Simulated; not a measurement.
The reference is PtSe$_{2}$ in the CdI2 type structure (space group P-3m1, No. 164; a = 3.772 Å, c = 4.818 Å; layered).

Calculations: unnamed code, PBE-D3(BJ), PAW, cutoff 420 eV, without spin-orbit coupling.

One change was made to it. Results:

The lattice parameter a rises by 0.6 pm (377.2 pm → 377.8 pm); the c/a ratio rises by 0.0195 (1.277 → 1.297).

### Question
Name the change that was made.
A) pressure −2 GPa
B) pressure 10 GPa
C) pressure −1 GPa

### Answer
C, pressure −1 GPa. For comparison, the c/a ratio in the other runs: pressure 10 GPa gives 1.203; pressure −2 GPa gives 1.328.

Load acts through the strain it causes; cell and atoms are relaxed under it. Whether these cells are dynamically stable was not tested. No other phases were tried under pressure. All final runs are without spin polarisation.
